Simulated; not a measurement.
# wurtzite CdTe (P6_3mc): a fit under hydrostatic pressure (both signs)

Cell and atoms relaxed with PBEsol to each stress σ (compression positive); gaps by PBEsol with spin-orbit coupling, rigid bands (plane waves, PAW). Unloaded cell: a = b = 4.583 Å, c = 7.516 Å, α = β = 90.00°, γ = 120.00°.

```
σ (GPa)  ln(V/V₀) (%)  gap (eV)
-------  ------------  --------
0                   0     0.417
-2.00            5.57     0.258
5.00            -9.67     0.698
10.00          -16.48     0.878
```

Q: Fit E_g = 0.417 eV + aσ + bσ² and ε = cσ + dσ² to the loaded rows by least squares.

A: a = 0.0701 eV/GPa, b = -0.00242 eV/GPa²; c = -2.41 %/GPa, d = 0.0770 %/GPa².

Q: One run was withheld, at σ = 2.00 GPa. Predict its gap and its ln(V/V₀), then set them beside the run.

A: E_g = 0.417 + (0.0701)(2.00) + (-0.00242)(2.00)² = 0.548 eV and ε = (-2.41)(2.00) + (0.0770)(2.00)² = -4.51 %. The run gave 0.545 eV and -4.38 %, misses of 0.003 eV and 0.13 percentage points.

Gaps are resolved to about 0.01 eV; third decimals are kept for the arithmetic. Every relaxation keeps the wurtzite phase (space group P6_3mc under this load), so a transition, a distortion that breaks the symmetry or fracture can't show.

CdTe (P6_3mc) is not the form stable at room temperature and pressure; it is a metastable, high-pressure, high- or low-temperature or hypothetical form.
